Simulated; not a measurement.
**Ba2TaBiO6 under a change: O → Te**

Start from Ba2TaBiO6 (space group C2/m, No. 12; a = 10.3873 Å, b = 6.0086 Å, c = 6.0860 Å, α = 90.00°, β = 125.20°, γ = 90.00°; a cell from a computed database, relaxed here with PBEsol, its experimental status unchecked).

One thing is altered: Te takes the place of O on all its sites; the structure is relaxed again.

Computed with PBEsol (plane waves to 420 eV, PAW, without spin-orbit coupling). Settings: 8×8×7 k-points, 0.05 eV Fermi–Dirac smearing, for the changed cell.

The space group stays C2/m (No. 12) and the shortest interatomic distance grows by 77.56 pm to 276.9 pm. The band gap goes from 2.37 eV to zero.

Final structure:

```
Ba2TaBiTe6
1.0
    6.48934    -3.77794     0.00000
    6.48934     3.77794     0.00000
   -4.38406     0.00000     7.15193
Ba Ta Bi Te
2 1 1 6
Direct
  0.22123   0.22123   0.22994
  0.77877   0.77877   0.77006
  0.50000   0.50000   0.00000
  0.00000   0.00000   0.50000
  0.67819   0.17912   0.16526
  0.32181   0.82088   0.83474
  0.82088   0.32181   0.83474
  0.17912   0.67819   0.16526
  0.27483   0.27483   0.67389
  0.72517   0.72517   0.32611
```

With Bi, Ta and Te present, leaving out spin-orbit coupling can change the band edges. Whether these cells are dynamically stable was not tested. As relaxed here, Ba2TaBiTe6 is a hypothetical phase, not in the database extracts checked. The final runs are not spin-polarised.

The program is a quantum-chemistry and plane-wave code.
